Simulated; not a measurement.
The parent structure is Li2S in the anti-fluorite structure (space group Fm-3m, No. 225; a = 5.655 Å). Axes: x, y, z lie along the cube axes.

Structures relaxed with DFT with PBEsol, PAW potentials and a 420 eV plane-wave cutoff, without spin-orbit coupling.

Base:

Simulated powder pattern, Co Kα, λ = 1.79026 Å (kinematic, ideal powder, no thermal factors, no anomalous dispersion; the 8 strongest lines at most, above 2 %, up to 2θ = 90°):

```tsv
2θ (°)	I/Imax (%)	hkl
31.83	100	(111)
36.91	23	(200)
53.19	53	(220)
63.34	35	(311)
66.51	4.4	(222)
78.57	8.3	(400)
87.26	15	(331)
```

Now apply this change: biaxial strain −2.50 %, plane normal [111], relaxed out of plane (Cartesian); in-plane vectors clamped, the third vector and the atoms free.

### Question
Predict the new powder pattern.

### Answer

Simulated powder pattern, Co Kα, λ = 1.79026 Å (kinematic, ideal powder, no thermal factors, no anomalous dispersion; the 8 strongest lines at most, above 2 %, up to 2θ = 90°):

```csv
2θ (°),d (Å),I/Imax (%),hkl
31.46,3.302,36,(111)
32.53,3.196,100,(1 1 -1)
37.43,2.790,31,(200)
53.26,1.997,37,(220)
54.67,1.949,34,(2 0 -2)
63.18,1.709,13,(311)
64.45,1.679,23,(3 1 -1)
79.84,1.395,11,(400)
```

The indices refer to the base's conventional cell; one index is shown for lines that coincide. The space group is now R-3m (No. 166).

No phonon test of stability was made.
